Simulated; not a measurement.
Start of a relaxation of (ZnO)3/(TiC)13 rock salt (001) superlattice on ZnO (ZnO held in this type, which need not be the stable form):

```
CELL_PARAMETERS angstrom
      3.06177     0.00000     0.00000
      0.00000     3.06177     0.00000
      0.00000     0.00000    34.75050
ATOMIC_POSITIONS crystal
  Zn 0.00000 0.00000 0.00000
  O  0.50000 0.50000 0.00000
  Zn 0.50000 0.50000 0.06230
  O  0.00000 0.00000 0.06230
  Zn 0.00000 0.00000 0.12460
  O  0.50000 0.50000 0.12460
  Ti 0.50000 0.50000 0.18703
  C  0.00000 0.00000 0.18703
  Ti 0.00000 0.00000 0.24957
  C  0.50000 0.50000 0.24957
  Ti 0.50000 0.50000 0.31212
  C  0.00000 0.00000 0.31212
  Ti 0.00000 0.00000 0.37466
  C  0.50000 0.50000 0.37466
  Ti 0.50000 0.50000 0.43721
  C  0.00000 0.00000 0.43721
  Ti 0.00000 0.00000 0.49976
  C  0.50000 0.50000 0.49976
  Ti 0.50000 0.50000 0.56230
  C  0.00000 0.00000 0.56230
  Ti 0.00000 0.00000 0.62485
  C  0.50000 0.50000 0.62485
  Ti 0.50000 0.50000 0.68739
  C  0.00000 0.00000 0.68739
  Ti 0.00000 0.00000 0.74994
  C  0.50000 0.50000 0.74994
  Ti 0.50000 0.50000 0.81248
  C  0.00000 0.00000 0.81248
  Ti 0.00000 0.00000 0.87503
  C  0.50000 0.50000 0.87503
  Ti 0.50000 0.50000 0.93758
  C  0.00000 0.00000 0.93758
```

These are PBE (plane waves to 420 eV, PAW) values and carry that method's errors. No spin–orbit coupling; the runs are not spin-polarised. Its k-point mesh 12×12×1, Fermi–Dirac width 0.05 eV.

Held fixed: cell quantities a, b, angles; free forces relaxed under 0.02 eV/Å.

Problem. What does it relax into, and how much energy is released?

Solution. The energy falls by 0.033 eV, and the end has space group P4/mmm, which the start had and the run cannot lower.

```
CELL_PARAMETERS angstrom
      3.06177     0.00000     0.00000
      0.00000     3.06177     0.00000
      0.00000     0.00000    34.69693
ATOMIC_POSITIONS crystal
  Zn 0.00000 0.00000 0.99924
  O  0.50000 0.50000 0.00065
  Zn 0.50000 0.50000 0.06230
  O  0.00000 0.00000 0.06230
  Zn 0.00000 0.00000 0.12537
  O  0.50000 0.50000 0.12395
  Ti 0.50000 0.50000 0.18775
  C  0.00000 0.00000 0.18760
  Ti 0.00000 0.00000 0.25020
  C  0.50000 0.50000 0.24967
  Ti 0.50000 0.50000 0.31258
  C  0.00000 0.00000 0.31237
  Ti 0.00000 0.00000 0.37504
  C  0.50000 0.50000 0.37492
  Ti 0.50000 0.50000 0.43747
  C  0.00000 0.00000 0.43741
  Ti 0.00000 0.00000 0.49989
  C  0.50000 0.50000 0.49986
  Ti 0.50000 0.50000 0.56230
  C  0.00000 0.00000 0.56230
  Ti 0.00000 0.00000 0.62472
  C  0.50000 0.50000 0.62474
  Ti 0.50000 0.50000 0.68713
  C  0.00000 0.00000 0.68719
  Ti 0.00000 0.00000 0.74956
  C  0.50000 0.50000 0.74969
  Ti 0.50000 0.50000 0.81202
  C  0.00000 0.00000 0.81223
  Ti 0.00000 0.00000 0.87440
  C  0.50000 0.50000 0.87493
  Ti 0.50000 0.50000 0.93685
  C  0.00000 0.00000 0.93700
```
